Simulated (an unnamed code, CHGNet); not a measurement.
For BaS3 (P-42₁m, No. 113), the machine-learned potential CHGNet-r²SCAN (trained on r²SCAN data) gives:

```
Property               Value
-------------------  -------
lattice constant a   7.002 Å
lattice parameter c  4.256 Å
```

Question: What does r²SCAN in the unnamed code (plane waves, PAW) give for the same quantities?

Answer: 
- lattice constant a: 6.924 Å (drops by 1.1 %)
- lattice parameter c: 4.204 Å (decreases by 1.2 %)

Changes are worked out from the printed values.

Unless a cell is named, each level is at its own relaxed cell (CHGNet-r²SCAN 26.08, r²SCAN 25.19 Å³/atom).

The unnamed code's density-functional and Hartree–Fock values are scalar-relativistic unless marked +SOC, with PAW data made under PBE.

The unnamed code is a quantum-chemistry and plane-wave program.
